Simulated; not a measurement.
**Defect calculation: N on the O site (N_O) in spinel MgAl2O4**

Computed with PBE, PAW (plane waves to 420 eV). The supercell holds 56 host sites (1×1×1 repeats of the unit cell), with a 2×2×2 Γ-centred k-point sampling for the final energies. Site at the start: the O site. Charged cells carry a point-charge image correction with potential alignment at far atoms. Dielectric constants: PBE linear response of the host. Finite-size and sampling errors can reach tenths of an eV here.  Spin–orbit coupling is left out. Each state is the lowest found from its start.

```tsv
charge	moment (μB)	point group	largest move off a lattice site (Å)	image correction with alignment (eV)	above the lowest spin state (eV)
+1	2.0	Cs	0.17	0.26	0.00
+1†	not spin-polarised	–	0.09	0.20	0.54
0	1.0	C3v	0.06	0.00	0.00
−1	not spin-polarised	C3v	0.07	0.26	0.00
```

† A spin state higher in energy that isn't settled.

Point groups are those of the whole cell at tolerances of 0.03 and 0.1 Å ("near" where only the looser one holds); none is given for unsettled states.

Transition levels above the valence-band maximum: ε(+1/0) = 0.53 eV; ε(0/−1) = 1.57 eV. On the lower envelope of the bound states, inside the gap: (+1/0) at 0.53 eV; (0/−1) at 1.57 eV.

Flagged in the runs: a host whose relaxation on this sampling wasn't shown to rest.

All states together cost around 29 core-minutes (rough).
